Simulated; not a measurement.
## How far PBE and PBEsol part for Cs2NaBiF6, pressure 0.7 GPa

Base system: Cs2NaBiF6 (space group Fm-3m, No. 225; a = 9.3522 Å).

(Cell as relaxed with PBE.)

Levels (PAW): PBE (420 eV, spin-orbit coupling left out); PBEsol (420 eV, spin-orbit coupling left out).

Each level relaxes its own structure.

| base | PBE | PBEsol |
|---|---|---|
| volume per atom | 20.45 Å³ | 19.17 Å³ |
| lattice parameter a | 9.352 Å | 9.154 Å |
| band gap | 5.03 eV | 4.96 eV |

Modification: cell and atoms relaxed at a pressure of 0.7 GPa.

| quantity | PBE | PBEsol |
|---|---|---|
| band gap | 5.05 eV | 4.96 eV |
| shift of the gap caused by the change | +0.01 eV | 0.00 eV |
| shortest interatomic distance | 2.284 Å | 2.256 Å |

PBE's band gap lies 0.09 eV above PBEsol's; PBE's shortest interatomic distance lies 0.028 Å above PBEsol's (1.3 %). Neither level is exact; PBEsol is the comparison here, not a measurement.

Spin-orbit coupling, missing from the scalar runs, can matter with Bi. Load acts through the strain it causes; cell and atoms are relaxed under it. Whether these cells are dynamically stable was not tested.
